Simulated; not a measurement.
Li2CN2 (I4/mmm, No. 139, 5 atoms in the cell; start mp-9610) was calculated with PBEsol (plane waves, PAW).

Numerical settings: plane-wave cutoff 500 eV, 16×16×16 k mesh, Fermi–Dirac smearing 0.05 eV, scalar-relativistic PAW data made under PBE.

Cell (relaxed at this level):

```cif
data_CLi2N2
_chemical_formula_sum 'Li2 C1 N2'
_space_group_name_H-M_alt 'P 1'
_space_group_IT_number 1
_cell_length_a 5.05579
_cell_length_b 5.05579
_cell_length_c 5.05579
_cell_angle_alpha 137.548
_cell_angle_beta 137.548
_cell_angle_gamma 61.596
loop_
_space_group_symop_operation_xyz
  'x, y, z'
loop_
_atom_site_label
_atom_site_type_symbol
_atom_site_fract_x
_atom_site_fract_y
_atom_site_fract_z
_atom_site_occupancy
Li1 Li 0.25000 0.75000 0.50000 1
Li2 Li 0.75000 0.25000 0.50000 1
C1 C 0.00000 0.00000 0.00000 1
N1 N 0.14204 0.14204 0.00000 1
N2 N 0.85796 0.85796 0.00000 1
```

Task: Predict the band gap.

Result: 
band gap: 3.64 eV (on the SCF k mesh)

Note: the relaxation could not lower the start's symmetry, so the cell can be a saddle point above a distorted one.

Computing time: very roughly 2.1 core-minutes.

A start named mp-… is a Materials Project structure, which need not be a measured phase.
